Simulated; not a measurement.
Start of a relaxation of Mo 3C with intrinsic stacking, 8 layers (in a parent form that need not be the stable one):

```xyz
8
Lattice="2.8311 0.0000 0.0000 -1.4156 2.4518 0.0000 0.0000 0.0000 18.4929" Properties=species:S:1:pos:R:3 pbc="T T T"
Mo     0.0000     0.0000     0.0000
Mo     0.0000     1.6346     2.3116
Mo     0.0000     3.2691     4.6232
Mo     0.0000     0.0000     6.9348
Mo     0.0000     1.6346     9.2465
Mo     0.0000     3.2691    11.5581
Mo     0.0000     0.0000    13.8697
Mo     0.0000     1.6346    16.1813
```

Calculation: PBE (plane waves to 420 eV, PAW). No spin–orbit coupling; the runs are not spin-polarised. Its k-point mesh 27×27×6, Fermi–Dirac width 0.1 eV.

Held fixed: cell quantities a, b, gamma; free forces relaxed under 0.01 eV/Å.

### Question
What does it relax into, and how much energy is released?

### Answer
The energy falls by 0.013 eV, and the end has space group P-3m1, which the start had and the run cannot lower.

```xyz
8
Lattice="2.8311 0.0000 0.0000 -1.4156 2.4518 0.0000 0.0000 0.0000 18.5431" Properties=species:S:1:pos:R:3 pbc="T T T"
Mo     0.0000     0.0000     0.0295
Mo     0.0000     1.6346     2.3582
Mo     0.0000     3.2691     4.6518
Mo     0.0000     0.0000     6.9558
Mo     0.0000     1.6346     9.2694
Mo     0.0000     3.2691    11.5734
Mo     0.0000     0.0000    13.8670
Mo     0.0000     1.6346    16.1956
```
